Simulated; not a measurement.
# Cu on the 1x1 (10-10) surface of wurtzite AlN (cut with top plane Al + N), one in a 1x1 cell, started at the site 'top N'

Host crystal: wurtzite AlN, with a band gap (PBE, scalar-relativistic without spin-orbit coupling).

Level of theory: PBE (plane waves to 420 eV, PAW).

Set-up: 17 atoms, 8.9 Å thick at the start under the adsorbate (thin); mesh 6x4x1; 0.01 eV smearing; dipole correction on; 8 atoms held, the rest relaxed; symmetry of the start imposed; spin-polarised, no spin-orbit, no U, no dispersion correction. The starting moment vanished, which with an odd number of electrons leaves a half-filled band: the covered slab is a metal in this run. At the end it is bonded to Al + N. In PBE it is, or lies within 0.03 eV of, the lowest of the starts that converged.

- adsorption energy against an atom of fcc Cu = 1.50 eV
- change of the step from the bottom to the top vacuum level, against the clean slab = 0.67 eV
- energy released by relaxation = 0.39 eV
- height of the binding atom over the mean of the host atoms within 0.3 Å of the top one = 1.949 Å
- magnetic moment of the cell = 0.00 μB
- nearest host atoms of the binding atom = N at 1.99 Å, Al at 2.40 Å, Al at 3.33 Å
- largest move of a host atom = 0.19 Å
- cost = very roughly 4 core-minutes

A negative adsorption energy means that the adsorbate is more stable on the surface than in its reference.
